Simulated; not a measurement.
AlN in the wurtzite structure (space group P6_3mc, No. 186)

```cif
data_Al2N2
_chemical_formula_sum 'Al2 N2'
_space_group_name_H-M_alt 'P 1'
_space_group_IT_number 1
_cell_length_a 3.10656
_cell_length_b 3.10656
_cell_length_c 4.97805
_cell_angle_alpha 90.000
_cell_angle_beta 90.000
_cell_angle_gamma 120.000
loop_
_space_group_symop_operation_xyz
  'x, y, z'
loop_
_atom_site_label
_atom_site_type_symbol
_atom_site_fract_x
_atom_site_fract_y
_atom_site_fract_z
_atom_site_occupancy
Al1 Al 0.33333 0.66667 0.99658 1
Al2 Al 0.66667 0.33333 0.49658 1
N1 N 0.33333 0.66667 0.37822 1
N2 N 0.66667 0.33333 0.87822 1
```

Method: r2SCAN/PAW, no SOC, earlier PAW set. Settings: 12×12×7 k-points, 0.05 eV Fermi–Dirac smearing.

The volume per atom comes out as 10.40 Å³ and the density comes out as 3.27 g/cm³. The band gap comes out as 4.87 eV, direct at Γ, the electron mass (principal values) comes out as 0.30, 0.31, 0.31 mₑ and the total energy is -464.243 eV/atom (σ→0; compares only within this code and set-up).

Effective masses come from finite differences of ±0.01 Å⁻¹. Whether these cells are dynamically stable was not tested.
